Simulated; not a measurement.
A 97-atom cell of Na interstitial in wurtzite AlN, charge +1, off equilibrium (a step of a relaxation). The numbers are results of PBE, PAW (plane waves to 420 eV), not measurements. 2×2×2 shifted k-points, no spin polarisation. The relaxation began from host sites, with small random moves. Other starts of this defect can end lower.

```
97
Lattice="9.391 0.000 0.000 0.000 10.844 0.000 0.000 0.000 10.036" Properties=species:S:1:pos:R:3 pbc="T T T"
Al    -0.003     1.819     5.048
Al     0.001     3.631     2.490
Al     1.628     0.951     2.533
Al     1.567     4.523     5.008
N     -0.035     1.840     1.879
N     -0.001     3.615     4.423
N      1.584     0.910     4.420
N      1.566     4.516     1.897
Al    -0.008     1.944    10.026
Al     0.000     3.634     7.500
Al     1.567     0.913     7.560
Al     1.579     4.550    10.015
N      0.000     1.810     6.957
N     -0.003     3.705     9.406
N      1.560     0.900     9.465
N      1.570     4.524     6.915
Al    -0.001     7.247     5.004
Al     0.012     9.027     2.501
Al     1.575     6.313     2.508
Al     1.577     9.939     5.038
N     -0.019     7.230     1.878
N     -0.003     9.020     4.434
N      1.563     6.326     4.407
N      1.541     9.914     1.881
Al     0.003     7.235    10.046
Al    -0.007     9.038     7.511
Al     1.569     6.331     7.504
Al     1.610     9.870     9.946
N     -0.001     7.234     6.924
N      0.005     9.081     9.468
N      1.571     6.347     9.422
N      1.565     9.944     6.954
Al     3.132     1.811     5.018
Al     3.139     3.612     2.494
Al     4.692     0.901     2.505
Al     4.696     4.519     5.002
N      3.146     1.846     1.895
N      3.127     3.610     4.412
N      4.697     0.909     4.410
N      4.699     4.517     1.890
Al     3.129     1.814    10.038
Al     3.127     3.611     7.514
Al     4.695     0.907     7.525
Al     4.701     4.498    10.011
N      3.123     1.804     6.939
N      3.123     3.613     9.420
N      4.695     0.898     9.427
N      4.696     4.513     6.913
Al     3.128     7.223     5.005
Al     3.161     8.986     2.504
Al     4.702     6.312     2.494
Al     4.700     9.945     5.009
N      3.129     7.227     1.903
N      3.132     9.036     4.418
N      4.699     6.321     4.399
N      4.698     9.940     1.899
Al     3.144     7.197    10.018
Al     3.143     9.026     7.500
Al     4.699     6.318     7.499
Al     4.694     9.934    10.021
N      3.134     7.220     6.909
N      3.178     8.992     9.400
N      4.696     6.301     9.413
N      4.696     9.950     6.912
Al     6.267     1.802     5.007
Al     6.263     3.623     2.492
Al     7.790     0.892     2.506
Al     7.823     4.518     4.996
N      6.270     1.818     1.882
N      6.264     3.606     4.409
N      7.808     0.892     4.423
N      7.819     4.532     1.885
Al     6.291     1.795    10.014
Al     6.264     3.614     7.502
Al     7.824     0.908     7.544
Al     7.802     4.550    10.018
N      6.265     1.803     6.929
N      6.269     3.610     9.418
N      7.814     0.899     9.460
N      7.822     4.525     6.908
Al     6.257     7.223     4.989
Al     6.224     9.043     2.521
Al     7.823     6.336     2.489
Al     7.819     9.938     5.028
N      6.259     7.227     1.897
N      6.258     9.044     4.410
N      7.829     6.334     4.408
N      7.831     9.971     1.916
Al     6.242     7.197    10.012
Al     6.250     9.025     7.497
Al     7.827     6.326     7.496
Al     7.771     9.868     9.979
N      6.251     7.225     6.902
N      6.217     8.994     9.402
N      7.814     6.346     9.402
N      7.826     9.939     6.941
Na     0.017     0.030     1.179
```

Problem. Which atoms (counted from 1) feel the largest forces, and how much energy is released by the end of this relaxation?

Solution. 
| atom | Fx | Fy | Fz | size (eV/Å) |
|---|---|---|---|---|
| Na97 | -0.07 | 0.01 | -3.87 | 3.87 |
| Al67 | -1.83 | 1.79 | 1.85 | 3.16 |
| Al18 | -0.33 | -2.45 | 1.90 | 3.12 |
| N24 | 2.32 | -0.31 | 0.81 | 2.48 |
| Al9 | -0.02 | 1.00 | -1.88 | 2.13 |
| N88 | -1.42 | -1.53 | 0.16 | 2.09 |
Relaxation lowers the energy by 1.49 eV.
